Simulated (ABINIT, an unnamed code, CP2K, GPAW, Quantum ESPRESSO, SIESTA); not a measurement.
# Code comparison for AgCl (Fm-3m, 2 atoms in the cell)

Self-consistent single point.

```
CELL_PARAMETERS angstrom
      0.00000     2.77500     2.77500
      2.77500     0.00000     2.77500
      2.77500     2.77500     0.00000
ATOMIC_POSITIONS crystal
  Ag 0.00000 0.00000 0.00000
  Cl 0.50000 0.50000 0.50000
```

Shared settings, as the unnamed code writes them: kpoints.mp_grid.grid = 8 8 8; scf.occupations.method = fermi_dirac; scf.occupations.width = 0.01 eV. Potentials and cutoffs stand in the table.

```csv
code,model,pressure (GPa),gap on the mesh (eV),cutoff
SIESTA,"GGA PBEsol, numerical atomic orbitals DZP, PseudoDojo PBEsol standard norm-conserving potentials (rewritten from UPF to PSML)",-3.49,1.019,grid 350 Ry
Quantum ESPRESSO,"PBEsol, SSSP 1.1.2 efficiency (PBE) pseudopotentials",-2.82,0.738,60 Ry
ABINIT,"PBEsol, norm-conserving pseudopotentials (PseudoDojo nc-sr-04 PBEsol standard)",-2.80,0.735,41 Ha
CP2K,"PBEsol, GPW, DZVP-MOLOPT-SR-GTH basis, GTH-PBE potentials (GTH_POTENTIALS)",-1.76,0.651,grid 500 Ry
unnamed code,"PBEsol, default PAW files made with PBE",-2.75,0.733,default
GPAW,"PBEsol, GPAW PAW datasets PBEsol (made by gpaw-setup)",-2.71,0.714,550 eV
```

Gaps are read on the mesh.

The spread over the programs that give each value: pressure within 1.73 GPa; gap on the mesh within 0.368 eV.

SIESTA and CP2K use small atom-centred bases, whose incompleteness enters pressures, forces and empty levels differently from a plane-wave cutoff. The unnamed code's pressure is given at a fixed set of plane waves, as the other plane-wave codes print theirs. In the pressure, CP2K (by 1.01) lies more than 1 GPa from the median of the plane-wave programs. In the gap, SIESTA (by 0.285) lies more than 0.12 eV from the median of the plane-wave programs.

The starting cell has typed, rounded lattice constants, without a prior relaxation at this level.

Left out of this page: FLEUR (with a known weakness of the program).

Keys are those of the unnamed code.
